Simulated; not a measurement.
## How far PBE and PBEsol part for RhSi, uniaxial strain ε_xx = −1.15 %

Consider RhSi (space group P2_13, No. 198; a = 4.718 Å; a cell from a computed database, its experimental status unchecked). Axes: x, y, z lie along the cube axes.

(Cell as relaxed with PBE.)

Levels (PAW, earlier PAW set): PBE (420 eV, no spin-orbit coupling); PBEsol (420 eV, no spin-orbit coupling).

Each level relaxes its own structure.

```tsv
base	PBE	PBEsol
volume per atom	13.13 Å³	12.75 Å³
lattice parameter a	471.8 pm	467.3 pm
band gap	zero	zero
```

Perturbation: uniaxial strain ε_xx = −1.15 %, all other strain components held at zero; the atoms relax in the strained cell.

| quantity | PBE | PBEsol |
|---|---|---|
| energy relative to the base (free energy F) | +1.8 meV/atom | … |
| pressure (mean of the normal stresses, compression positive) | 2.7 GPa | … |
| shortest interatomic distance | 247.5 pm | … |

Question: What does PBEsol give?

Answer: 
- energy relative to the base (free energy F), PBEsol: +2.0 meV/atom
- pressure (mean of the normal stresses, compression positive), PBEsol: 3.0 GPa
- shortest interatomic distance, PBEsol: 245.3 pm

PBE's pressure lies 0.3 GPa below PBEsol's; PBE's shortest interatomic distance lies 2.14 pm above PBEsol's (0.9 %). Neither level is exact; PBEsol is the comparison here, not a measurement.

Without a gap, meshes like the base's 10×10×10 leave anisotropic stresses uncertain by several tenths of a GPa, and small strain energies with them. No phonon test of stability was made. All final runs are without spin polarisation.
